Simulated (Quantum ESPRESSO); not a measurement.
**Several settings converged on Sb2Te3 (R3m, 5 atoms in the cell)**

```yaml
crystal:
  lattice:
    - [10.19685, -2.12361, 0.00000]
    - [10.19685, 2.12361, 0.00000]
    - [9.75459, 0.00000, 3.65151]
  atoms:
    - { symbol: Sb, position: [0.40065, 0.40065, 0.40065] }
    - { symbol: Sb, position: [0.60100, 0.60100, 0.60100] }
    - { symbol: Te, position: [0.00000, 0.00000, 0.00000] }
    - { symbol: Te, position: [0.21300, 0.21300, 0.21300] }
    - { symbol: Te, position: [0.78700, 0.78700, 0.78700] }
```

Base method: PBE, PSlibrary PAW (PBE) pseudopotentials (plane waves; Quantum ESPRESSO 7.5).

Base settings: ecutwfc = 40 Ry; ecutrho = 240 Ry; occupations = smearing; smearing = fermi-dirac; degauss = 0.00147 Ry; potentials = {Sb: Sb.pbe-n-kjpaw_psl.1.0.0.UPF, Te: Te.pbe-n-kjpaw_psl.1.0.0.UPF}; K_POINTS = automatic 3 3 3 0 0 0; conv_thr = 1e-10 Ry.

The count of work is k-points × plane waves × bands × iterations; it is no time. Core times come from one kind of shared machine, to one figure; runs under 30 s give none.

**The k-point mesh**

Only quantities that move along the ladder and can be compared are tabulated.

| K_POINTS | free energy less the last step's (meV/atom) | pressure (GPa) | largest difference of a force vector from the last step's (eV/Å) | count of work / last | core time / last (rough) |
|---|---|---|---|---|---|
| automatic 2 2 2 0 0 0 | 267.39 | 6.25 | 1.330 | 0.19 | 0.4 |
| automatic 3 3 3 0 0 0 | 2.49 | 3.37 | 0.373 | 0.26 | 0.4 |
| automatic 4 4 4 0 0 0 | -3.37 | 3.21 | 0.110 | 0.57 | 0.9 |
| automatic 5 5 5 0 0 0 | 0.00 | 3.28 | 0.000 | 1.0 | 1 |

Coarsest K_POINTS that holds the free energy within 5 meV/atom: not settled: the last two steps still differ by 3.4 meV/atom, over half the tolerance, so the ladder does not show it.

Coarsest K_POINTS that holds the forces within 0.02 eV/Å: not settled: the last two steps still differ by 0.11 eV/Å, over half the tolerance, so the ladder does not show it.

Coarsest K_POINTS that holds the pressure within 0.2 GPa of the last step, with all finer ones: automatic 3 3 3 0 0 0, at 0.26 of the last step's count of work and about 0.4 of the last step's time; the step before is off by 3.0 GPa.

**The SCF threshold**

The mesh stays at the base's, so the ladder's end is converged at best in this setting alone.

Only quantities that move along the ladder and can be compared are tabulated; the gap is left out on so coarse a mesh.

| conv_thr | largest difference of a force vector from the last step's (eV/Å) | count of work / last | core time / last (rough) |
|---|---|---|---|
| 0.00073 Ry | 0.033 | 0.41 | 0.4 |
| 7.3e-06 Ry | 0.007 | 0.53 | 0.5 |
| 1e-10 Ry | 0.000 | 0.82 | 0.8 |
| 7.3e-12 Ry | 0.000 | 0.88 | 0.7 |
| 7.3e-14 Ry | 0.000 | 1.0 | 1 |

Coarsest conv_thr that holds the forces within 0.02 eV/Å of the last step, with all finer ones: 7.3e-06 Ry; the step before is off by 0.033 eV/Å.

On the base run: the starting cell has typed, rounded lattice constants, without a prior relaxation at this level. Its lattice was rescaled by up to half a per cent. One atom was moved a little off its site on purpose. In the base run, with a pressure of about 3 GPa the cell is away from its equilibrium volume at this level.
